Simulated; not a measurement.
```
CELL_PARAMETERS angstrom
      1.70374    -1.69341    -5.78784
     -6.82038     0.00016    -0.00163
     -0.00016     6.78152    -0.00235
ATOMIC_POSITIONS crystal
  Ta 0.00140 0.25951 0.74611
  Ta 0.00337 0.74134 0.74646
  Ta 0.00735 0.25466 0.25687
  Ta 0.00815 0.74903 0.25712
  Ta 0.49864 0.12961 0.86551
  Ta 0.49340 0.61902 0.86997
  Ta 0.49712 0.12929 0.38298
  Ta 0.49293 0.61875 0.37643
  P  0.16408 0.04124 0.54300
  P  0.16693 0.54128 0.54136
  As 0.16565 0.04161 0.03925
  P  0.16511 0.54075 0.04179
  As 0.66642 0.41619 0.16651
  As 0.66412 0.91655 0.16622
  P  0.66519 0.41815 0.66585
  As 0.66814 0.91502 0.66655
```

The mixing enthalpy is taken against the end members in the NbAs type (the structure in which both TaAs and TaP crystallise), relaxed in the same cell and mesh.

All values below come from PBE (plane waves to 420 eV, PAW). No spin–orbit coupling; the runs are not spin-polarised. Its k-point mesh 5×5×5, Fermi–Dirac width 0.05 eV.

Q: Give the composition and order of this alloy cell, and its volume, bond lengths and mixing enthalpy.

A: A 16-atom cell of Ta(As,P) started in the NbAs type structure, site fractions As 0.500, P 0.500, short-range order 0.00 in the first shell of the mixed sites (0 is random, a negative value favours unlike neighbours), space group P1 at the end.
- volume per atom = 16.73 Å³
- As–Ta bonds = 2.617 Å on average, from 2.590 to 2.650 (24)
- P–Ta bonds = 2.553 Å on average, from 2.520 to 2.595 (24)
- mixing enthalpy per site of the mixed sublattice = 14 meV
- departure of the mean lattice parameter from Vegard's line = under 0.15 %, inside the noise of the relaxations
